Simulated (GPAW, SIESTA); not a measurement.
A GPAW input for a self-consistent single point of MoTe2 (P1, 6 atoms in the cell) (DFT PBE, plane waves, GPAW PAW datasets PBE (gpaw-data 1.0.1)):

```python
from ase import Atoms
from ase.units import GPa
from gpaw import GPAW, PW, FermiDirac

atoms = Atoms(['Te', 'Te', 'Te', 'Te', 'Mo', 'Mo'],
              cell=[[1.758240, -3.045361, 0.000000],
                    [1.758240, 3.045361, 0.000000],
                    [0.000000, 0.000000, 13.946040]],
              positions=[[1.732939, 1.018089, 12.294926],
                         [1.784659, -1.063318, 5.295325],
                         [1.758094, -1.068675, 1.707902],
                         [1.734736, 1.083064, 8.658050],
                         [1.761405, 1.011620, 3.487068],
                         [1.777611, -0.980780, 10.394848]],
              pbc=True)

calc = GPAW(mode=PW(550),
            xc='PBE',
            kpts={'size': (6, 6, 2), 'gamma': True},
            occupations=FermiDirac(0.05),
            nbands=-8,
            convergence={'forces': 0.001, 'bands': -6},
            symmetry={'symmorphic': False, 'tolerance': 0.0005},
            maxiter=150)

atoms.calc = calc

energy = atoms.get_potential_energy()
print('Energy (eV):', round(energy, 6))
forces = atoms.get_forces()
print('Forces (eV/Ang):')
print(forces.round(5))
stress = atoms.get_stress()
print('Stress (GPa, Voigt):', (stress / GPa).round(4))
```

Translate this input to SIESTA.

This is the input that was run; spellings and numerical settings could be chosen otherwise.

```
# files in the folder: Te.psml Mo.psml (PseudoDojo PBE standard)
SystemName  MoTe2
SystemLabel mote2

NumberOfAtoms                6
NumberOfSpecies              2
%block ChemicalSpeciesLabel
  1 52 Te
  2 42 Mo
%endblock ChemicalSpeciesLabel
LatticeConstant              1.0 Ang
%block LatticeVectors
     1.758240000   -3.045361000    0.000000000
     1.758240000    3.045361000    0.000000000
     0.000000000    0.000000000   13.946040000
%endblock LatticeVectors
AtomicCoordinatesFormat      Ang
%block AtomicCoordinatesAndAtomicSpecies
     1.732938926    1.018088545   12.294926486  1
     1.784659314   -1.063318247    5.295325334  1
     1.758094066   -1.068675037    1.707901789  1
     1.734735848    1.083064367    8.658050283  1
     1.761404832    1.011620198    3.487067842  2
     1.777610530   -0.980779828   10.394848266  2
%endblock AtomicCoordinatesAndAtomicSpecies

XC.functional                GGA
XC.authors                   PBE
PAO.BasisSize                DZP
PAO.EnergyShift              0.01 Ry
MeshCutoff                   300 Ry
%block kgrid.MonkhorstPack
    6   0   0  0.0
    0   6   0  0.0
    0   0   2  0.0
%endblock kgrid.MonkhorstPack
OccupationFunction           FD
ElectronicTemperature        0.05 eV

MaxSCFIterations             150
SCF.Mixer.Method             Broyden
SCF.Mixer.Weight             0.2
SCF.Mixer.History            8
SCF.DM.Tolerance             1.0E-05
Diag.ParallelOverK           true
WriteForces                  true
```

Basis, cutoffs, solver keys and any potentials are the target program's own. This input uses DFT, GGA PBE, numerical atomic orbitals DZP, PseudoDojo PBE standard norm-conserving potentials (rewritten from UPF to PSML).

The starting cell has typed, rounded lattice constants, without a prior relaxation at this level. Its lattice was rescaled by a random factor within 2.5 % of one. For this run, on top of that: atoms moved at random.
